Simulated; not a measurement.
Worked calculations on one periodic cell of amorphous Al30O33N8: Al30O33N8, 71 atoms, volume 841.9 Å³, made by a melt-quench on the CHGNet potential and relaxed with DFT. O and N atoms were pushed apart under 1.9 Å during the dynamics, to hinder bonds among them. It is a model cell: composition and starting density were chosen by hand, and all elements were melted together. Cycles of charging were run to anneal it. These are PBE, scalar-relativistic without spin-orbit coupling (plane waves to 420 eV, PAW) values and carry that method's errors. Sampling: a 2×2×2 Γ-centred mesh; Fermi-Dirac width 0.02 eV; no spin polarisation. Its volume was held where the quench left it, its shape was free, and it stands at a mean pressure of -2.7 GPa with stress components up to 2.7 GPa; the relaxation ran on the zone centre alone. Its density went from a set 2.86 to 2.86 g/cm³. The cell is small and was quenched far faster than a real film, so it is one sample of the glass.

Task: Count formal charges (Al +3, O -2, N -3). What does the count lead one to expect at the Fermi level, and what does the calculation give?

Result: 30 × (+3) + 33 × (-2) + 8 × (-3) = 0. The charges balance, so the anion-derived valence states can be full and a gap can open. On this mesh the highest filled and lowest empty level lie 2.27 eV apart; localised defect or tail levels set that (at the zone centre the more localised edge state sits most on one N atom with neighbours Al 1.81 Å, Al 1.82 Å, Al 1.85 Å), and the nearest spread-out levels lie 3.0 eV apart.

Four energies for an added electron at PBE on the zone centre alone (charged cells in a uniform background, spin-polarised): neutral at the neutral geometry -38012.813 eV; charged at the neutral geometry -38005.156 eV; charged and relaxed -38005.194 eV; neutral at the charged geometry -38012.758 eV.

Task: Find the two relaxation energies and their sum, the reorganisation energy.

Result: On charging: -38005.156 − (-38005.194) = 0.038 eV. On discharging: -38012.758 − (-38012.813) = 0.055 eV. The sum is 0.093 eV. The carrier's level spreads over 37 of the 71 atoms' worth, more than a fifth of the atoms or a third of the atoms of its main element (six at least), and the sum is small, so it counts as a band carrier, whose relaxation energy shrinks as the cell grows. PBE's self-interaction favours spread-out carriers, so a hybrid can localise more.
